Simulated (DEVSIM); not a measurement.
Structure: TiN/La2O3/p-InP capacitor, at 300 K.

| layer (left to right) | material | thickness (nm) | Na (cm⁻³) |
|---|---|---|---|
| 1 | La2O3 | 2.30 | - |
| 2 | InP | 810 | 6e17 |

Metal gate on the left, work function 4.7 eV. Fixed charge at the semiconductor interface 0 cm⁻² (in units of +e); interface traps 1.5e10 cm⁻² eV⁻¹, uniform in energy, neutral level at 0.7 of the gap above the valence band.

The device is made up for the run: typed textbook-type constants, with dimensions and the other settings drawn at random. Values at 300 K.

```tsv
parameter	La2O3	InP
gap (eV)	5.8	1.344
affinity (eV)	1.8	4.38
permittivity	27	12.5
Nc (cm⁻³)	-	5.7e17
Nv (cm⁻³)	-	1.1e19
```

DEVSIM, 1D Poisson equation in equilibrium, Boltzmann statistics, complete ionisation; no quantum confinement or tunnelling. Metal contacts follow the ideal Schottky-Mott rule: no Fermi-level pinning, no interface dipoles.

The interface trap density was swept, all else fixed.

```
interface trap density (cm^-2 eV^-1)  minimum of the low-frequency capacitance (μF/cm²)  flat-band voltage (V)
------------------------------------  -------------------------------------------------  ---------------------
0                                                                                 0.218                  -0.95
1e10                                                                              0.219                  -0.95
1.5e10                                                                            0.220                  -0.95
1e11                                                                         (withheld)                  -0.95
3e11                                                                              0.264                  -0.95
1e12                                                                              0.369                  -0.96
2e12                                                                              0.517                  -0.98
```

Task: Complete the blanks.

Result: 
- 1e11, minimum of the low-frequency capacitance (μF/cm²): 0.233
